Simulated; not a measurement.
What x(Be) = 0.25, 12 atoms, Cmme does to MgB2

The reference is MgB₂ (space group P6/mmm, No. 191; a = 3.074 Å, c = 3.528 Å).

The other end (x = 1) is MgBe2 (space group P6/mmm, No. 191; a hypothetical phase, not in the database extracts checked): 12.70 Å³/atom, gap zero; this end may not be an ambient phase.

The change: a fraction x = 0.25 of the B sites is given to Be, ordered in a cell of 12 atoms (starting symmetry Cmme) and fully relaxed.

Level of theory: PBE, no spin-orbit coupling. k-mesh 10×10×9 (Γ-centred); smearing 0.05 eV (Fermi–Dirac), for the changed cell.

The density drops by 0.29 g/cm³, from 2.64 g/cm³ to 2.35 g/cm³ and the band gap stays zero. The mixing energy is +0.11 eV/atom (to 0.01 eV only: unlike meshes or grids) (against an end that may be hypothetical) and the deviation of the volume from the linear (Vegard-type) interpolation amounts to +1.9 %.

Final structure:

```yaml
crystal:
  lattice:
    - [3.18958, -3.55795, 0.00000]
    - [3.18958, 3.55795, 0.00000]
    - [0.00000, 0.00000, 5.59901]
  atoms:
    - { symbol: Mg, position: [0.00000, 0.00000, 0.00000] }
    - { symbol: Mg, position: [0.75000, 0.75000, 0.50000] }
    - { symbol: Mg, position: [0.50000, 0.50000, 0.00000] }
    - { symbol: Mg, position: [0.25000, 0.25000, 0.50000] }
    - { symbol: Be, position: [0.25000, 0.75000, 0.66358] }
    - { symbol: B, position: [0.01278, 0.51278, 0.15201] }
    - { symbol: B, position: [0.75000, 0.25000, 0.68651] }
    - { symbol: B, position: [0.48722, 0.98722, 0.15201] }
    - { symbol: B, position: [0.51278, 0.01278, 0.84799] }
    - { symbol: B, position: [0.25000, 0.75000, 0.31349] }
    - { symbol: B, position: [0.98722, 0.48722, 0.84799] }
    - { symbol: Be, position: [0.75000, 0.25000, 0.33642] }
```

These are small ordered cells, not random alloys; other orderings at the same x differ. Stability against distortions was not tested. All final runs are without spin polarisation. MgBe2 changed shape or symmetry markedly on relaxing and may have left the parent's structure type.
